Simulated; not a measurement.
The parent structure is Ti in the hcp (Mg type) structure (space group P6_3/mmc, No. 194; relaxed with 0.1 eV smearing).

```
CELL_PARAMETERS angstrom
      2.93978     0.00000     0.00000
     -1.46989     2.54592     0.00000
      0.00000     0.00000     4.65400
ATOMIC_POSITIONS crystal
  Ti 0.66667 0.33333 0.75000
  Ti 0.33333 0.66667 0.25000
```

Cartesian axes are those of the cell as printed.

Calculations: PBE (plane waves to 420 eV, PAW, no spin-orbit coupling).

The change: the cell is stretched by 1.50 % along x with no lateral relaxation, atoms relaxed at fixed cell.

Problem. Predict the stress tensor and what it implies for the stiffness.

Solution. Stress of the strained cell less that of the base (GPa, compression positive):
```
   -2.3     0.0     0.0
    0.0    -1.4     0.0
    0.0     0.0    -1.1
```

Then −Δσ_ii/ε with ε = 0.0150 gives secant stiffness values (nonlinear terms included at this strain): C11 ≈ 153 GPa, C12 ≈ 92 GPa and C13 ≈ 75 GPa.

Whether these cells are dynamically stable was not tested. All final runs are without spin polarisation.

The program is a quantum-chemistry and plane-wave code.
